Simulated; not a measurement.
The parent structure is InP in the zinc blende structure (space group F-43m, No. 216; a = 5.9070 Å).

The other end (x = 1) is AlP in the zinc blende structure (space group F-43m, No. 216): 20.56 Å³/atom, gap 1.93 eV.

The values are results of r2SCAN (plane waves to 500 eV, PAW, no spin-orbit coupling), not measurements.

Base values:

- Electron mass = 0.074 mₑ (at Γ)
- Band gap = 1.03 eV
- Volume per atom = 25.76 Å³

Now apply this change: Al replaces 25.0 % of the In, ordered in a cell of 8 atoms (starting symmetry P-4m2) and fully relaxed.

Tabulated Pauling electronegativity and covalent radius: In 1.78, 1.42 Å; Al 1.61, 1.21 Å.

Starting cell:

```xyz
8
Lattice="0.0000 -2.9029 -2.9029 0.0000 -2.9029 2.9029 -11.6116 0.0000 0.0000" Properties=species:S:1:pos:R:3 pbc="T T T"
P     -7.2573    -1.4515    -1.4515
P     -4.3544    -1.4515     1.4515
P     -1.4515    -1.4515    -1.4515
P    -10.1602    -1.4515     1.4515
In     0.0000     0.0000     0.0000
In    -8.7087    -2.9029     0.0000
Al    -5.8058     0.0000     0.0000
In    -2.9029    -2.9029     0.0000
```

**Question.** What happens to the mean first-shell distances, electron mass, mixing energy, band gap and volume per atom?

**Answer.** The mean first-shell distances amounts to In–P 2.546 Å (end compound 2.558 Å), Al–P 2.407 Å (end compound 2.372 Å); the electron mass becomes 0.16 mₑ along c, 0.11 mₑ across (at Γ) (base: 0.074 mₑ (at Γ)); the mixing energy is +13 meV/atom; the band gap goes up by 0.53 eV, from 1.03 eV to 1.56 eV; the volume per atom falls by 1.438 Å³, from 25.76 Å³ to 24.33 Å³.

These are small ordered cells, not random alloys; other orderings at the same x differ. Masses are band curvatures over ±0.01 Å⁻¹ around the edge. Stability against distortions was not tested.

The program is a code for electronic structure.
